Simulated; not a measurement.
Cost and result by functional for the adsorption energy of H on the 1x1 (0001) surface of Ti3Al (cut with top plane Al + 3 Ti), one in a 1x1 cell, started at the site 'hollow Al-Ti-Ti over Ti at depth 2.3 Å', in the program (plane waves, PAW). Single points on the PBE structure, on one kind of machine; costs are rough ratios of the slab run's core time (references not counted) to the cheapest single point. r2SCAN's cost holds its higher cutoff (500 against 420 eV). Differences are taken against r2SCAN for comparison alone: no measured value is at hand, so the table doesn't rank accuracy.

Host crystal: Ti3Al, a metal or without a clear band gap (PBE).

Slab: 17 atoms, 7.1 Å thick at the start under the adsorbate (thin: gaps and levels are the slab's own); k 6x6x1, smearing 0.1 eV, dipole-corrected; 8 atoms held, the rest relaxed; held to the start's symmetry, so lower structures may exist; no spin, no spin-orbit, no U, no dispersion correction. At the end it is bonded to 3 Ti. In PBE it is, or lies within 0.03 eV of, the lowest of the starts that converged. These notes are the PBE run's. Adsorption energies are against ½ H2(g). A negative adsorption energy means that the adsorbate is more stable on the surface than in its reference.

```tsv
functional	relative cost	adsorption energy (eV)	less r2SCAN (eV)
RPBE	1	-1.08	0.27
r2SCAN	2	-1.35	0.00
PBE (the relaxed run's value)	–	-1.20	0.15
```

The values span 0.27 eV, while the single points' costs differ by a factor of roughly 2. Differences are of unrounded values.

The program is a code for electronic structure.
